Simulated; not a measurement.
System: AlCl₃ (C2/m, No. 12). Method: PBE0 (plane waves, PAW).

Input:

Input:
```yaml
crystal:
  lattice:
    - [2.957, -5.117, 0.0]
    - [2.957, 5.117, 0.0]
    - [-1.925331, 0.0, 5.83875]
  atoms:
    - { symbol: Cl, position: [0.06951, 0.42689, 0.7752] }
    - { symbol: Cl, position: [0.57311, 0.93049, 0.2248] }
    - { symbol: Cl, position: [0.93049, 0.57311, 0.2248] }
    - { symbol: Cl, position: [0.42689, 0.06951, 0.7752] }
    - { symbol: Cl, position: [0.2147, 0.2147, 0.2263] }
    - { symbol: Cl, position: [0.7853, 0.7853, 0.7737] }
    - { symbol: Al, position: [0.8338, 0.1662, 0.0] }
    - { symbol: Al, position: [0.1662, 0.8338, 0.0] }
basis:
  ecutwfc: 460
  ecutrho_ratio: 4
  xc_grid: 2
kpoints:
  mp_grid: { grid: [4, 4, 4] }
hamiltonian:
  xc: pbe0
  dispersion: none
  pseudopotentials: { paw: { folder: ./paw }, kind: paw }
scf:
  occupations: { method: fermi_dirac, width: 0.01 }
  convergence: { dr2_threshold: 0.0000000008 }
output:
  forces: true
  stress: true
  eigenvalues: true
```

### Question
How many irreducible k-points, plane waves at Γ does the program set up, and what pressure does the run end with?

### Answer
24 irreducible k-points, 3969 plane waves at Γ; P = 1.38 GPa, so the cell is compressed on average and its volume would grow at this level.

Output (set-up and result lines):

```
WARN output.stress: scf.exx.energy_threshold = 1e-6 eV is looser than the 8e-8 eV advised for a stress under a hybrid functional (1e-8 eV for each atom of the …
Crystal: 8 atoms, lattice volume = 176.692 Å³
Basis set: ecut = 460 eV, 3969 PW (Γ), exchange–correlation on 90×90×90 points (8 copies of the dense FFT grid, shifted against one another)
Bands: 32, of which v1, the nominal top of the filled ones, is band 24 counted from 1 (23 counted from 0)
Symmetry: 4 space group operations
Space group: C2/m (ITA 12), of the structure as read, at distance tolerance 5.6e-5 Å
k-points: 24 of 64
Initial density: superposition of atomic densities (chi_scale 0.1, normalization cell, long waves kept (reshape's long-wave potential 0.08 eV rms))
Functional: x = pbe(κ = 0.804, μ = 0.2195149727645171), c = pbe(β = 0.06672455060314922), warm-up for x = 0.75 pbe(κ = 0.804, μ = 0.2195149727645171) + 0.25 exact, c = pbe(β = 0.06672455060314922)
SCF iter   1: F=—  HF=-7564.526512 eV  |F-HF|=—  |Δ(HF+E_count)|=         —  Δρ=2.98e-2  dr2=2.13e0
SCF iter   2: F=—  HF=-7564.021565 eV  |F-HF|=—  |Δ(HF+E_count)|=   5.05e-1  Δρ=1.21e-2  dr2=2.41e-1
  ...
Crystal: 8 atoms, lattice volume = 176.692 Å³
Initial density: handed on by an earlier stage of this run
Functional: x = 0.75 pbe(κ = 0.804, μ = 0.2195149727645171) + 0.25 exact, c = pbe(β = 0.06672455060314922)
Crystal: 8 atoms, lattice volume = 176.692 Å³
SCF iter   3: F=—  HF=-7570.892895 eV  |F-HF|=—  |Δ(HF+E_count)|=   1.75e-7  Δρ=1.60e-6  dr2=2.44e-9
SCF iter   4: F=-7570.892895 eV  HF=-7570.892895 eV  |F-HF|=1.16e-10  |Δ(HF+E_count)|=  4.00e-10  Δρ=2.81e-7  dr2=5.07e-10
SCF 3 converged in 4 iterations: F = -7570.892895 eV  dr2 = 5.07e-10
Free energy (F): -7570.892895 eV
Internal energy: -7570.892895 eV  (E = F + TS)
E sigma→0 (E₀):  -7570.892895 eV
Fermi energy:    4.510610 eV
--- Stress (GPa, compression-positive) ---
        1.228947       0.000000       0.042128
        0.000000       1.316296       0.000000
        0.042131       0.000000       1.590470
  P = ⅓ Tr σ = 1.3786 GPa (13.786 kbar)
```

The PAW data were made under PBE.

Note: cell and atoms aren't relaxed at this level (pressure 1.4 GPa).

The program is a first-principles code.
